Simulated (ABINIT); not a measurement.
**Input and output of a self-consistent single point for SrClF (P4/nmm, 6 atoms in the cell) (ABINIT)**

Level of theory: PBEsol, norm-conserving pseudopotentials (PseudoDojo nc-sr-04 PBEsol standard) (plane waves; ABINIT 10.0.3).

This input was run:

```
# SrClF, PseudoDojo nc-sr-04 PBEsol standard
pp_dirpath "./"
pseudos "Sr.upf, Cl.upf, F.upf"
acell 3*1.0
rprim
         7.8038696960    0.0000000000    0.0000000000
         0.0000000000    7.8038696960    0.0000000000
         0.0000000000    0.0000000000   13.1838821783
natom 6
ntypat 3
znucl 38 17 9
typat 1 1 2 2 3 3
xred
         0.0000000000    0.5000000000    0.7995000000
         0.5000000000    0.0000000000    0.2005000000
         0.5000000000    0.0000000000    0.6449000000
         0.0000000000    0.5000000000    0.3551000000
         0.5000000000    0.5000000000    0.0000000000
         0.0000000000    0.0000000000    0.0000000000
ecut 42
occopt 3
tsmear 0.00036749
nband 31
kptopt 1
ngkpt 7 7 4
nshiftk 1
shiftk 0 0 0
nstep 50
tolvrs 1.0e-10
prtwf 0
prtden 0
enunit 2
```

The program printed (abridged):

```
 Symmetries : space group P4/n m m (#129); Bravais tP (primitive tetrag.)

 -outvars: echo values of preprocessed input variables --------
            acell      1.0000000000E+00  1.0000000000E+00  1.0000000000E+00 Bohr
             ecut      4.20000000E+01 Hartree
           enunit           2
              ixc     -116133
         kptrlatt        7    0    0      0    7    0      0    0    4
          kptrlen      5.27355287E+01
            natom           6
            nband          31
            ngfft          48      48      80
             nkpt          30
            nstep          50
             nsym          16
           ntypat           3
           occopt           3
            rprim      7.8038696960E+00  0.0000000000E+00  0.0000000000E+00
                       0.0000000000E+00  7.8038696960E+00  0.0000000000E+00
                       0.0000000000E+00  0.0000000000E+00  1.3183882178E+01
          spgroup         129
           tolvrs      1.00000000E-10
           tsmear      3.67490000E-04 Hartree
            typat      1  1  2  2  3  3
             xred      0.0000000000E+00  5.0000000000E-01  7.9950000000E-01
                       5.0000000000E-01  0.0000000000E+00  2.0050000000E-01
                       5.0000000000E-01  0.0000000000E+00  6.4490000000E-01
                       0.0000000000E+00  5.0000000000E-01  3.5510000000E-01
                       5.0000000000E-01  5.0000000000E-01  0.0000000000E+00
                       0.0000000000E+00  0.0000000000E+00  0.0000000000E+00
            znucl       38.00000   17.00000    9.00000

== DATASET  1 ==================================================================

 Real(R)+Recip(G) space primitive vectors, cartesian coordinates (Bohr,Bohr^-1):
 R(1)=  7.8038697  0.0000000  0.0000000  G(1)=  0.1281416  0.0000000  0.0000000
 R(2)=  0.0000000  7.8038697  0.0000000  G(2)=  0.0000000  0.1281416  0.0000000
 R(3)=  0.0000000  0.0000000 13.1838822  G(3)=  0.0000000  0.0000000  0.0758502
 Unit cell volume ucvol=  8.0290346E+02 bohr^3
 Angles (23,13,12)=  9.00000000E+01  9.00000000E+01  9.00000000E+01 degrees

 getcut: wavevector=  0.0000  0.0000  0.0000  ngfft=  48  48  80
         ecut(hartree)=     42.000   => boxcut(ratio)=   2.07997

12 -116133 2 -1 1834                          pspcod,pspxc,lmax,lloc,mmax
     nproj     2     2     2

12 -116133 2 -1 1028                          pspcod,pspxc,lmax,lloc,mmax
     nproj     2     2     2

12 -116133 2 -1 832                           pspcod,pspxc,lmax,lloc,mmax
     nproj     2     2     1

   2.52652431E+03                                ecore*ucvol(ha*bohr**3)

_setup2: Arith. and geom. avg. npw (full set) are   10439.372   10439.361

--- !BeginCycle
solver: {iscf: 7, nstep: 50, nline: 4, wfoptalg: 0, }
tolerances: {tolvrs: 1.00E-10, }
...

     iter   Etot(hartree)      deltaE(h)  residm     vres2
 ETOT  1  -150.54676758010    -1.505E+02 8.690E-02 1.130E+03
 ETOT  2  -150.61475203820    -6.798E-02 8.281E-03 5.077E+02
 ETOT  3  -150.77886920924    -1.641E-01 4.062E-03 1.526E+02
 ETOT  4  -150.78676649889    -7.897E-03 3.137E-03 3.000E+01
 ETOT  5  -150.78755736620    -7.909E-04 1.035E-03 1.815E+00
 ETOT  6  -150.78759642096    -3.905E-05 1.722E-03 1.827E-01
   [... 2 lines left out ...]
 ETOT  9  -150.78760112120    -1.079E-08 1.047E-03 1.795E-06
 ETOT 10  -150.78760112135    -1.491E-10 2.010E-03 5.754E-08
 ETOT 11  -150.78760112135    -7.844E-12 6.319E-04 3.393E-09
 ETOT 12  -150.78760112135     4.093E-12 6.305E-04 2.316E-10
 ETOT 13  -150.78760112135    -1.677E-12 3.751E-04 6.600E-12

 At SCF step   13       vres2   =  6.60E-12 < tolvrs=  1.00E-10 =>converged.

 Cartesian components of stress tensor (hartree/bohr^3)
  sigma(1 1)=  5.92977298E-05  sigma(3 2)=  0.00000000E+00
  sigma(2 2)=  5.92977298E-05  sigma(3 1)=  0.00000000E+00
  sigma(3 3)=  5.66521714E-05  sigma(2 1)=  0.00000000E+00

 ----iterations are completed or convergence reached----

 reduced coordinates (array xred) for    6 atoms
       0.000000000000      0.500000000000      0.799500000000
       0.500000000000      0.000000000000      0.200500000000
       0.500000000000      0.000000000000      0.644900000000
       0.000000000000      0.500000000000      0.355100000000
       0.500000000000      0.500000000000      0.000000000000
       0.000000000000      0.000000000000      0.000000000000
 cartesian forces (eV/Angstrom) at end:
    1      0.00000000000000     0.00000000000000     0.08132615953151
    2      0.00000000000000     0.00000000000000    -0.08132615953151
    3      0.00000000000000    -0.00000000000000    -0.01221383120355
    4      0.00000000000000     0.00000000000000     0.01221383120355
    5     -0.00000000000000    -0.00000000000000    -0.00000000000000
    6     -0.00000000000000     0.00000000000000    -0.00000000000000
 frms,max,avg= 2.7412734E-02 8.1326160E-02   0.000E+00  0.000E+00  0.000E+00 e/A
 length scales=  1.000000000000  1.000000000000  1.000000000000 bohr
              =  0.529177208590  0.529177208590  0.529177208590 angstroms
 Fermi (or HOMO) energy (hartree) =   0.26478   Average Vxc (hartree)=  -0.35901
 Eigenvalues (hartree) for nkpt=  30  k points:
 kpt#   1, nband= 31, wtk=  0.00510, kpt=  0.0000  0.0000  0.0000 (reduced coord)
  -1.06938   -1.06773   -0.66396   -0.64997   -0.41083   -0.41042   -0.41042   -0.40678
  -0.40575   -0.40575   -0.35630   -0.35080   -0.00790   -0.00400   -0.00400    0.00659
   0.03431    0.03431    0.04988    0.06537    0.06537    0.09913    0.09924    0.09924
   0.31165    0.31794    0.36709    0.38076    0.38718    0.40224    0.41901
      occupation numbers for kpt#   1
   2.00000    2.00000    2.00000    2.00000    2.00000    2.00000    2.00000    2.00000
   2.00000    2.00000    2.00000    2.00000    2.00000    2.00000    2.00000    2.00000
   2.00000    2.00000    2.00000    2.00000    2.00000    2.00000    2.00000    2.00000
   0.00000    0.00000    0.00000    0.00000    0.00000    0.00000    0.00000
 prteigrs : prtvol=0 or 1, do not print more k-points.

 Fermi (or HOMO) energy (eV) =   7.20503   Average Vxc (eV)=  -9.76921
 Eigenvalues (   eV  ) for nkpt=  30  k points:
 kpt#   1, nband= 31, wtk=  0.00510, kpt=  0.0000  0.0000  0.0000 (reduced coord)
 -29.09926  -29.05433  -18.06740  -17.68660  -11.17915  -11.16820  -11.16820  -11.06899
 -11.04106  -11.04106   -9.69530   -9.54571   -0.21508   -0.10891   -0.10891    0.17928
   0.93368    0.93368    1.35720    1.77886    1.77886    2.69749    2.70054    2.70054
   8.48047    8.65146    9.98902   10.36114   10.53580   10.94550   11.40194
 prteigrs : prtvol=0 or 1, do not print more k-points.

--- !EnergyTerms
comment             : Components of total free energy in Hartree
kinetic             :  6.18296969247304E+01
hartree             :  3.55225985021775E+01
xc                  : -3.65123673456373E+01
Ewald energy        : -1.02352497918698E+02
psp_core            :  3.14673484539385E+00
local_psp           : -1.21895577875364E+02
non_local_psp       :  9.47381174604677E+00
internal            : -1.50787601121351E+02
'-kT*entropy'       :  7.52629089884647E-16
total_energy        : -1.50787601121351E+02
total_energy_eV     : -4.10313929544164E+03
band_energy         : -1.22353529430111E+01
...

-Cartesian components of stress tensor (GPa)         [Pressure= -1.7187E+00 GPa]
- sigma(1 1)=  1.74459915E+00  sigma(3 2)=  0.00000000E+00
- sigma(2 2)=  1.74459915E+00  sigma(3 1)=  0.00000000E+00
- sigma(3 3)=  1.66676415E+00  sigma(2 1)=  0.00000000E+00

 Calculation completed.
```

The run converged in 13 iterations.

The starting cell comes from a database of computed structures (which also holds hypothetical and non-ambient phases and stackings), without a prior relaxation at this level.

Cost on one core of a shared machine: roughly 8 min.
